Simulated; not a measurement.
## Band offsets of NaI against BaS

Offsets in eV, NaI less BaS, by the potential line-up in superlattices of n layers of BaS and m of NaI; lattices are PBE's; HSE06 edges stand on the PBE line-up; where a layer carries a field, the mean of both interfaces. Materials are held in the type named, stable or not.

Levels used, each named beside its values: PBE (plane waves to 420 eV, PAW); HSE06 (plane waves to 420 eV, PAW). Geometries and values that name no level are of the first. Spin–orbit coupling is left out; PBE gaps are too small against experiment; with elements this heavy it can move edges by tenths of an eV. HSE06 ran on meshes of its own (5×5×3, 4×4×3, 5×3×5, 5×3×4 and others); its edges and gaps are taken over the mesh and over extra points off it, mostly where PBE has its edges.

```
type and plane       in-plane lattice  n/m  interfaces  ΔEv PBE  ΔEc PBE  ΔEv HSE06  ΔEc HSE06
-------------------  ----------------  ---  ----------  -------  -------  ---------  ---------
(1) rock salt (001)               BaS  6/6       plain    -0.16    +1.22      -0.21      +1.29
(2) rock salt (001)               NaI  6/6       plain    -0.26    +1.10      -0.31      +1.16
(3) rock salt (110)               BaS  7/7       plain    -0.24    +1.08      -0.29      +1.15
(4) rock salt (110)               NaI  7/7       plain    -0.40    +0.97      -0.45      +1.03
```
